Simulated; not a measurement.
As under a change: biaxial strain −1.82 %, plane normal [001], relaxed out of plane

The reference is As (space group R-3m, No. 166; a = 3.745 Å, c = 9.755 Å (hexagonal axes); layered; relaxed with 0.1 eV smearing). Axes: x lies along a and z along c of the hexagonal cell.

One thing is altered: compressive biaxial strain of 1.82 % in the plane normal to [001], as in epitaxy on a mismatched substrate; the out-of-plane cell vector and the atoms relax.

All numbers come from an electronic-structure code, PBEsol-D3(BJ), PAW, cutoff 420 eV, scalar-relativistic without spin-orbit coupling. Γ-centred 19×19×19 mesh, Fermi–Dirac width 0.1 eV.

| quantity | base | changed | shift |
|---|---|---|---|
| volume per atom | 19.75 Å³ | 19.44 Å³ | -0.31 Å³ |
| energy relative to the base (free energy F) | 0 meV/atom | +6.3 meV/atom | +6.3 meV/atom |
| pressure (mean of the normal stresses, compression positive) | 0.0 GPa | 1.7 GPa | +1.75 GPa |
| band gap | zero | zero | – |
| out-of-plane strain | – | +2.12 % | – |
| ratio −ε⊥/ε∥ | – | 1.16 | – |
| mean in-plane stress (compression positive) | – | +2.6 GPa | – |

Final structure (turned so that z lies along the plane normal):

```yaml
crystal:
  lattice:
    - [3.67674, 0.00000, 0.00000]
    - [1.83837, 3.18415, 0.00000]
    - [1.83837, -1.06138, 3.32040]
  atoms:
    - { symbol: As, position: [0.53388, 0.23306, 0.69918] }
    - { symbol: As, position: [0.46612, 0.76694, 0.30082] }
```

Cost of the whole job for the changed cell (relaxation, final SCF and bands): roughly 3 core-minutes.

Stability against distortions was not tested.
